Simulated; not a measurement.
Base system: ScAl3 in the Cu3Au type structure (space group Pm-3m, No. 221; relaxed with 0.1 eV smearing).

```xyz
4
Lattice="4.1067 0.0000 0.0000 0.0000 4.1067 0.0000 0.0000 0.0000 4.1067" Properties=species:S:1:pos:R:3 pbc="T T T"
Sc     0.0000     0.0000     0.0000
Al     0.0000     2.0533     2.0533
Al     2.0533     0.0000     2.0533
Al     2.0533     2.0533     0.0000
```

Cartesian axes are those of the cell as printed.

Level of theory: PBE, spin-orbit coupling left out.

Perturbation: uniaxial strain ε_zz = −3.00 %, all other strain components held at zero, atoms relaxed at fixed cell.

Question: Predict the stress tensor and what it implies for the stiffness.

Answer: Stress of the strained cell less that of the base (GPa, compression positive):
```
    1.4     0.0     0.0
    0.0     1.4     0.0
    0.0     0.0     5.8
```

Then −Δσ_ii/ε with ε = -0.0300 gives secant stiffness values (nonlinear terms included at this strain): C33 ≈ 193 GPa, C13 ≈ 46 GPa and C23 ≈ 46 GPa.

As a check, the harmonic strain energy −½ V₀ Δσ:ε is 9.4 meV/atom; the computed energy rise is 9.2 meV/atom.

No phonon test of stability was made. The final runs are not spin-polarised.
